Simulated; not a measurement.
Structures of equal composition on the (100) surface of rock-salt TiC: Ta on all Ti sites of the second plane; Ta on all Ti sites of the top plane. The slabs share one bottom face, and each structure is named by its start. These are constructed structures in small cells; real faces may alloy, dewet or reconstruct in larger ones, and not all known structures of the face are among them. Slabs of about 10 Å with all that they carry, Fermi-Dirac smearing of 0.1 eV. Bottom of the slabs: a bare face, its two planes held. Relaxed from the named starts with such symmetry as they have, on meshes of like density; energies extrapolated to zero smearing; no spin-orbit coupling, no U. Spin-polarised runs, if any, are marked in brackets, and their order is one that fits the cell; the others ran without spin.

Host crystal: rock-salt TiC, a metal or without a clear band gap (PBE).

Calculation: r2SCAN, at the PBE geometry (plane waves to 500 eV, PAW).

Task: Order them by energy per 1x1 cell (lowest first) at the level r2SCAN, at the PBE geometry.

Result: Ta on all Ti sites of the top plane (0.000 eV), Ta on all Ti sites of the second plane (0.202 eV)
